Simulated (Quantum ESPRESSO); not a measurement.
Quantum ESPRESSO run on Y (P6_3/mmc, 4 atoms in the cell): self-consistent single point.

Computed with PBE, PSlibrary PAW (PBE) pseudopotentials (plane waves; Quantum ESPRESSO).

```xyz
4
Lattice="3.5662 0.0000 0.0000 -1.7831 3.0884 0.0000 0.0000 0.0000 11.4742" Properties=species:S:1:pos:R:3 pbc="T T T"
Y      0.0000     0.0000     0.0000
Y      0.0000     0.0000     5.7371
Y      0.0000     2.0589     2.8686
Y      1.7831     1.0295     8.6057
```

Reference input (self-consistent single point, DFT, PBE, plane waves, PSlibrary PAW (PBE) pseudopotentials): ecutwfc = 45 Ry; ecutrho = 315 Ry; occupations = smearing; smearing = mp; degauss = 0.0147 Ry; potentials = {Y: Y.pbe-spn-kjpaw_psl.1.0.0.UPF}; K_POINTS = automatic 12 12 3 0 0 0; conv_thr = 1e-09 Ry; mixing_beta = 0.7. This run's input differs from it in these lines:

```diff
@@ -13,5 +13,3 @@
  ecutrho = 315,
- occupations = 'smearing',
- smearing = 'mp',
- degauss = 0.0147,
+ occupations = 'tetrahedra_lin',
 /
```

Output, abridged:

```
     Self-consistent Calculation

     iteration #  1     ecut=    45.00 Ry     beta= 0.70

     Threshold (ethr) on eigenvalues was too large:
     Diagonalizing with lowered threshold

     total energy              =   -1130.39478467 Ry
     estimated scf accuracy    <       0.02153755 Ry

     iteration #  2     ecut=    45.00 Ry     beta= 0.70

     total energy              =   -1130.39673842 Ry
     estimated scf accuracy    <       0.00427157 Ry

     iteration #  3     ecut=    45.00 Ry     beta= 0.70

     total energy              =   -1130.39509951 Ry
     estimated scf accuracy    <       0.03014120 Ry

   [... 6 blocks of this kind left out ...]

     iteration # 10     ecut=    45.00 Ry     beta= 0.70

     total energy              =   -1130.39878761 Ry
     estimated scf accuracy    <          5.7E-09 Ry

     iteration # 11     ecut=    45.00 Ry     beta= 0.70
     End of self-consistent calculation

     the Fermi energy is    10.0078 ev

!    total energy              =   -1130.39878761 Ry
     estimated scf accuracy    <          1.4E-10 Ry

     convergence has been achieved in  11 iterations

     Forces acting on atoms (cartesian axes, Ry/au):

     atom    1 type  1   force =     0.00000000    0.00000000    0.00000000
   [... zero for the other atoms too ...]

     Total force =     0.000000     Total SCF correction =     0.000000

          total   stress  (Ry/bohr**3)                   (kbar)     P=       11.01
   0.00007466  -0.00000000  -0.00000000           10.98       -0.00       -0.00
  -0.00000000   0.00007466  -0.00000000           -0.00       10.98       -0.00
   0.00000000   0.00000000   0.00007527            0.00        0.00       11.07

   JOB DONE.
```

The run converged in 11 iterations. Against the reference run the free energy goes up by 9.6 meV/atom and the pressure goes from 0.99 to 1.10 GPa. Both shifts hold for this 12 × 12 × 3 mesh only: the linear tetrahedron method converges slowly with k-points in metals, so they largely reflect the unconverged mesh and not a physical difference. Quantum ESPRESSO also warns against forces and stresses with tetrahedra.

The starting cell was generated: these elements placed on a structure prototype, without a prior relaxation; it need not be a known phase or ordering of this composition. Its lattice was rescaled by a random factor within 2.5 % of one.

Cost on one core of a shared machine: roughly 70 s.
